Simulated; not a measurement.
The parent structure is AlN in the zinc blende structure (space group F-43m, No. 216; a = 4.370 Å).

The other end (x = 1) is GaN in the zinc blende structure (space group F-43m, No. 216): 11.38 Å³/atom, gap 2.17 eV; this end may not be an ambient phase.

Method: r2SCAN (plane waves to 500 eV, PAW, no SOC), earlier PAW set.

Before the change:

| Property | Value |
|---|---|
| Electron mass | 0.51 mₑ along k, 0.33 mₑ across (at X) |
| Band gap | 3.93 eV |

It is then changed as follows: Ga replaces 75.0 % of the Al, ordered in a cell of 8 atoms (starting symmetry R3m) and fully relaxed.

Starting cell:

```
CELL_PARAMETERS angstrom
     -2.23334     0.00000    -2.23334
     -2.23334     2.23334     0.00000
      4.46668     6.70002    -6.70002
ATOMIC_POSITIONS crystal
  N  0.93750 0.93750 0.18750
  N  0.18750 0.18750 0.43750
  N  0.43750 0.43750 0.68750
  N  0.68750 0.68750 0.93750
  Ga 0.00000 0.00000 0.00000
  Ga 0.25000 0.25000 0.25000
  Al 0.50000 0.50000 0.50000
  Ga 0.75000 0.75000 0.75000
```

Estimate the effect on the electron mass, deviation of the volume from the linear and band gap.

The electron mass changes from 0.51 mₑ along k, 0.33 mₑ across (at X) to 0.21 mₑ along c, 0.20 mₑ across (at Γ); the deviation of the volume from the linear (Vegard-type) interpolation comes out as 0.0 %; the band gap decreases by 1.319 eV, from 3.93 eV to 2.62 eV.

These are small ordered cells, not random alloys; other orderings at the same x differ. Masses are band curvatures over ±0.01 Å⁻¹ around the edge. Along k means along the line from Γ to the band edge. No phonon test of stability was made. This is not the structure that AlN has at room temperature and ambient pressure. This is not the structure that GaN has at room temperature and ambient pressure.

The program is a code for electronic structure.
